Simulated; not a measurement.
Data:

End structure of monolayer 1T PbI2 under +4 % biaxial strain:

```
CELL_PARAMETERS angstrom
      4.85004     0.00000     0.00000
     -2.42502     4.20025     0.00000
      0.00000     0.00000    23.00000
ATOMIC_POSITIONS crystal
  Pb 0.00000 0.00000 0.50001
  I  0.33333 0.66667 0.57667
  I  0.66667 0.33333 0.42333
```

Set-up: 3 atoms; mesh 9x9x1; 0.025 eV smearing; dipole correction on; all atoms relaxed; symmetry of the start imposed; no spin, no spin-orbit, no U.

Q: Give the gap of the slab on its k-mesh at the level PBE.

A: 2.35 eV

Q: What is the computed highest filled level below the top vacuum level (PBE)?

A: 6.57 eV
